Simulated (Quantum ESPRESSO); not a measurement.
Input and output of a self-consistent single point for Si₃N₄ (P1, 14 atoms in the cell) (Quantum ESPRESSO)

Computed with PBEsol, GBRV 1.5 ultrasoft (PBESOL) pseudopotentials (plane waves; Quantum ESPRESSO).

This input was run:

```fortran
&control
   calculation = 'scf'
   outdir = './tmp/'
   pseudo_dir = './'
   verbosity = 'high'
   tprnfor = .true.
   tstress = .true.
/
&system
   ibrav = 0
   nat = 14
   ntyp = 2
   ecutwfc = 40
   ecutrho = 200
   occupations = 'smearing'
   smearing = 'gauss'
   degauss = 0.00147
/
&electrons
   conv_thr = 1e-8
   mixing_beta = 0.3
/
ATOMIC_SPECIES
Si    28.0850  si_pbesol_v1.uspp.F.UPF
N     14.0070  n_pbesol_v1.2.uspp.F.UPF
ATOMIC_POSITIONS alat
Si   -0.1844735000    0.7194272407    0.2846637864
Si    0.6718755000    0.1535454422    0.0916062486
Si    0.2896560000    0.1932951432    0.0955985138
Si    0.2092715000    0.6671522139    0.2838447035
Si   -0.0245970000    0.3575437936    0.2832219865
Si    0.5277945000    0.5154747886    0.0850619901
N    -0.0029430000    0.5835158083    0.2900401641
N     0.4969145000    0.2786151023    0.0959282099
N     0.6379530000    0.5779247481    0.2893372198
N    -0.1237830000    0.2913794510    0.0989802871
N    -0.1824945000    0.8371616655    0.0933712501
N     0.6873335000    0.0244747446    0.2996162520
N     0.1840030000    0.2576737414    0.2935010187
N     0.3134905000    0.6049941049    0.0894737296
K_POINTS automatic
2 2 6  0 0 0
CELL_PARAMETERS bohr
  14.3704979038     0.0000000000     0.0000000000
  -7.1852489519    12.4452165821     0.0000000000
   0.0000000000     0.0000000000     5.4900323373
```

The program printed (abridged):

```
     G-vector sticks info
     --------------------
     sticks:   dense  smooth     PW     G-vecs:    dense   smooth      PW
     Sum        2857    2263    685                46933    33497    5485

     bravais-lattice index     =            0
     lattice parameter (alat)  =      14.3705  a.u.
     unit-cell volume          =     981.8591 (a.u.)^3
     number of atoms/cell      =           14
     number of atomic types    =            2
     number of electrons       =        64.00
     number of Kohn-Sham states=           38
     kinetic-energy cutoff     =      40.0000  Ry
     charge density cutoff     =     200.0000  Ry
     scf convergence threshold =      1.0E-08
     mixing beta               =       0.3000
     number of iterations used =            8  plain     mixing
     Exchange-correlation= SLA  PW   PSX  PSC
                           (   1   4  10   8   0   0   0)

     crystal axes: (cart. coord. in units of alat)
               a(1) = (   1.000000   0.000000   0.000000 )
               a(2) = (  -0.500000   0.866025   0.000000 )
               a(3) = (   0.000000   0.000000   0.382035 )

     reciprocal axes: (cart. coord. in units 2 pi/alat)
               b(1) = (  1.000000  0.577350 -0.000000 )
               b(2) = (  0.000000  1.154701  0.000000 )
               b(3) = (  0.000000 -0.000000  2.617562 )

     ./si_pbesol_v1.uspp.F.UPF
     Pseudo is Ultrasoft + core correction, Zval =  4.0
     Using radial grid of  899 points,  6 beta functions with:
     Q(r) pseudized with  8 coefficients,  rinner =    0.900   0.900   0.900
                                                       0.900   0.900

     ./n_pbesol_v1.2.uspp.F.UPF
     Pseudo is Ultrasoft + core correction, Zval =  5.0
     Using radial grid of  729 points,  4 beta functions with:
     Q(r) pseudized with  8 coefficients,  rinner =    0.900   0.900   0.900

     atomic species   valence    mass     pseudopotential
   [... lines left out ...]
         7        N      tau(   7) = (  0.3339500  0.6737860  0.7591980  )
         8        N      tau(   8) = (  0.6577730  0.3217170  0.2510980  )
         9        N      tau(   9) = (  0.9716180  0.6673300  0.7573580  )
        10        N      tau(  10) = (  0.0444450  0.3364560  0.2590870  )
        11        N      tau(  11) = (  0.3008410  0.9666710  0.2444050  )
        12        N      tau(  12) = (  0.7014640  0.0282610  0.7842640  )
        13        N      tau(  13) = (  0.3327710  0.2975360  0.7682570  )
        14        N      tau(  14) = (  0.6627840  0.6985870  0.2342030  )

     number of k points=    16  Gaussian smearing, width (Ry)=  0.0015
                       cart. coord. in units 2pi/alat
        k(    1) = (   0.0000000   0.0000000   0.0000000), wk =   0.0833333
        k(    2) = (   0.0000000   0.0000000   0.4362603), wk =   0.1666667
        k(    3) = (   0.0000000   0.0000000   0.8725205), wk =   0.1666667
   [... 13 lines left out ...]

     Dense  grid:    46933 G-vectors     FFT dimensions: (  72,  72,  25)

     Smooth grid:    33497 G-vectors     FFT dimensions: (  60,  60,  24)

     Initial potential from superposition of free atoms

     starting charge      63.9960, renormalised to      64.0000
     Self-consistent Calculation

     iteration #  1     ecut=    40.00 Ry     beta= 0.30
     Davidson diagonalization with overlap

---- Real-time Memory Report at c_bands before calling an iterative solver
           196 MiB given to the printing process from OS
            83 MiB allocation reported by mallinfo(arena+hblkhd)
------------------
     ethr =  1.00E-02,  avg # of iterations =  3.1

     total energy              =    -218.90823358 Ry
     estimated scf accuracy    <       4.01446451 Ry

     iteration #  2     ecut=    40.00 Ry     beta= 0.30
     Davidson diagonalization with overlap

---- Real-time Memory Report at c_bands before calling an iterative solver
           276 MiB given to the printing process from OS
           124 MiB allocation reported by mallinfo(arena+hblkhd)
------------------
     ethr =  6.27E-03,  avg # of iterations =  2.0

     total energy              =    -219.19647711 Ry
     estimated scf accuracy    <       0.39048358 Ry

     iteration #  3     ecut=    40.00 Ry     beta= 0.30
   [... lines left out ...]
------------------
     ethr =  6.10E-04,  avg # of iterations =  6.6

     total energy              =    -219.27255135 Ry
     estimated scf accuracy    <       0.05032600 Ry

   [... 6 blocks of this kind left out ...]

     iteration # 10     ecut=    40.00 Ry     beta= 0.30
     Davidson diagonalization with overlap

---- Real-time Memory Report at c_bands before calling an iterative solver
           286 MiB given to the printing process from OS
           132 MiB allocation reported by mallinfo(arena+hblkhd)
------------------
     ethr =  5.97E-10,  avg # of iterations =  2.0

     total energy              =    -219.27642165 Ry
     estimated scf accuracy    <       0.00000002 Ry

     iteration # 11     ecut=    40.00 Ry     beta= 0.30
     Davidson diagonalization with overlap

---- Real-time Memory Report at c_bands before calling an iterative solver
           287 MiB given to the printing process from OS
           132 MiB allocation reported by mallinfo(arena+hblkhd)
------------------
     ethr =  3.89E-11,  avg # of iterations =  2.0
     End of self-consistent calculation

          k = 0.0000 0.0000 0.0000 (  4229 PWs)   bands (ev):

   -10.1202  -8.7102  -8.5081  -8.0288  -7.8681  -7.6399  -6.4950  -6.0695
    -0.1670   0.0142   0.4406   0.6986   0.9339   2.1775   2.3918   3.0779
     3.4031   4.0385   4.1349   4.1741   4.3937   4.7562   4.7971   5.0539
     5.5221   6.5125   6.6461   6.8397   7.0323   7.5236   7.8590   8.1414
    12.2785  12.6343  12.9144  12.9725  13.1469  13.5062

     occupation numbers
     1.0000   1.0000   1.0000   1.0000   1.0000   1.0000   1.0000   1.0000
     1.0000   1.0000   1.0000   1.0000   1.0000   1.0000   1.0000   1.0000
     1.0000   1.0000   1.0000   1.0000   1.0000   1.0000   1.0000   1.0000
     1.0000   1.0000   1.0000   1.0000   1.0000   1.0000   1.0000   1.0000
     0.0000   0.0000   0.0000   0.0000   0.0000   0.0000

          k = 0.0000 0.0000 0.4363 (  4217 PWs)   bands (ev):

    -9.7884  -8.4147  -8.2178  -7.7923  -7.6100  -7.3859  -6.3651  -6.0241
    -0.1224   0.0701   0.5281   0.7127   0.9777   2.1490   2.3342   2.4675
     2.9312   3.0177   3.2649   3.4307   3.5930   4.2040   4.5424   4.7695
     5.0780   6.4404   6.5257   6.5898   6.8716   7.0314   7.1630   8.2749
    13.6120  13.6844  14.0192  14.1395  14.3063  14.4158

     occupation numbers
     1.0000   1.0000   1.0000   1.0000   1.0000   1.0000   1.0000   1.0000
     1.0000   1.0000   1.0000   1.0000   1.0000   1.0000   1.0000   1.0000
     1.0000   1.0000   1.0000   1.0000   1.0000   1.0000   1.0000   1.0000
     1.0000   1.0000   1.0000   1.0000   1.0000   1.0000   1.0000   1.0000
     0.0000   0.0000   0.0000   0.0000   0.0000   0.0000

   [... 14 blocks of this kind left out ...]

     the Fermi energy is     9.0029 ev

!    total energy              =    -219.27642169 Ry
     estimated scf accuracy    <          2.3E-09 Ry
     smearing contrib. (-TS)   =      -0.00000000 Ry
     internal energy E=F+TS    =    -219.27642169 Ry

     The total energy is F=E-TS. E is the sum of the following terms:
     one-electron contribution =     -25.99608275 Ry
     hartree contribution      =      53.01218673 Ry
   [... lines left out ...]
     atom    2 type  1   force =     0.14964023   -0.01870362    0.10654385
     atom    3 type  1   force =    -0.02855945    0.04130797    0.04679147
     atom    4 type  1   force =    -0.03559826   -0.00355731   -0.01375902
     atom    5 type  1   force =     0.01104099   -0.00603280    0.06435368
     atom    6 type  1   force =    -0.03981856   -0.04563870    0.09930728
     atom    7 type  2   force =     0.02453779   -0.00583462   -0.01337252
     atom    8 type  2   force =    -0.01914312    0.12895957   -0.00298189
     atom    9 type  2   force =    -0.02233290    0.00258759   -0.09476608
     atom   10 type  2   force =    -0.10223293   -0.05245611   -0.05644429
     atom   11 type  2   force =    -0.01881586    0.01260825    0.01311290
     atom   12 type  2   force =    -0.00512833    0.01815040   -0.12435908
     atom   13 type  2   force =    -0.01483603    0.00779778   -0.06385313
     atom   14 type  2   force =     0.06430410   -0.02484204    0.03812027

     Total force =     0.364952     Total SCF correction =     0.000034

          total   stress  (Ry/bohr**3)                   (kbar)     P=       48.19
   0.00021916  -0.00017597   0.00005275           32.24      -25.89        7.76
  -0.00017597   0.00034127   0.00007240          -25.89       50.20       10.65
   0.00005275   0.00007240   0.00042242            7.76       10.65       62.14

   JOB DONE.
```

The run converged in 11 iterations.

The starting cell comes from a database of computed structures (which also holds hypothetical and non-ambient phases and stackings), without a prior relaxation at this level. Its atoms were displaced at random from the sites of space group no. 176. The pressure of about 5 GPa belongs to this displaced geometry: the displacements themselves add stress, so it doesn't show how far the cell is from its equilibrium volume. Forces in this geometry exceed 1 eV/Å.

Cost on one core of a shared machine: roughly 70 s.
